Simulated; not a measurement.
We consider ZrSiO4 (I4₁/amd, No. 141), described by PBEsol (PAW).

Run with plane-wave cutoff 500 eV, 10×10×10 k mesh, gaussian smearing 0.02 eV, scalar-relativistic PAW data made under PBE.

Cell (relaxed at this level):

```
ZrO4Si
1.0
   -3.30814     3.30814     2.98860
    3.30814    -3.30814     2.98860
    3.30814     3.30814    -2.98860
Zr Si O
2 2 8
Cartesian
  0.00000   0.00000   0.00000
  0.00000   3.30814   1.49430
  0.00000   0.00000   2.98860
  3.30814   0.00000   1.49430
  3.30814   2.08821  -1.08189
  4.52806   0.00000   0.41241
  0.00000   1.21992   1.90671
  2.08821   0.00000   0.41241
  3.30814   1.21992   2.57619
  1.21992   0.00000   4.07050
  3.30814  -1.21992   2.57619
  2.08821   3.30814   1.08189
```

### Question
Give the computed band gap.

### Answer

- band gap = 4.70 eV (on the SCF k mesh)

Measured, for comparison: band gap 6 eV (temperature not stated, no zero-point or thermal correction, experimental value as cited; as tabulated in Pruneda and Artacho (2005), arXiv:cond-mat/0410737).

Spin–orbit coupling is not included.

Computed values are for the static lattice.
